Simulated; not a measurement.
SiSe2 (Ibam, No. 72, 6 atoms in the cell; start mp-1179443)

The numbers are results of PBE0 (PAW), not measurements.

Run with plane-wave cutoff 460 eV, 6×6×6 k mesh, Fermi–Dirac smearing 0.01 eV, scalar-relativistic PAW data made under PBE.

Cell (relaxed at this level):

```cif
data_Se8Si4
_chemical_formula_sum 'Si4 Se8'
_space_group_name_H-M_alt 'Ibam'
_space_group_IT_number 72
_space_group_name_Hall '-I 2 2c'
_cell_length_a 6.63680
_cell_length_b 10.86313
_cell_length_c 5.89038
_cell_angle_alpha 90.000
_cell_angle_beta 90.000
_cell_angle_gamma 90.000
loop_
_atom_site_label
_atom_site_type_symbol
_atom_site_symmetry_multiplicity
_atom_site_Wyckoff_symbol
_atom_site_fract_x
_atom_site_fract_y
_atom_site_fract_z
_atom_site_occupancy
Si1 Si 4 a 0.00000 0.00000 0.25000 1
Se1 Se 8 j 0.18692 0.11210 0.00000 1
```
(The calculation used a cell of 6 atoms; values per cell refer to that cell.)

For SiSe2 (Ibam, No. 72, 6 atoms in the cell; start mp-1179443), the band gap comes out as 3.99 eV (indirect) and the smallest direct gap on the k points sampled is 4.17 eV. The direct gap at Γ is 4.96 eV.

Note: the relaxation could not lower the start's symmetry, so the cell can be a saddle point above a distorted one; the cell is built of separate chains of edge-sharing SiSe4 tetrahedra along c and the level has no dispersion term, so their spacing and the moduli can rest on weak binding.

Spin–orbit coupling is not included.

Static lattice: no zero-point or thermal effects.

A start named mp-… is a Materials Project structure, which need not be a measured phase.
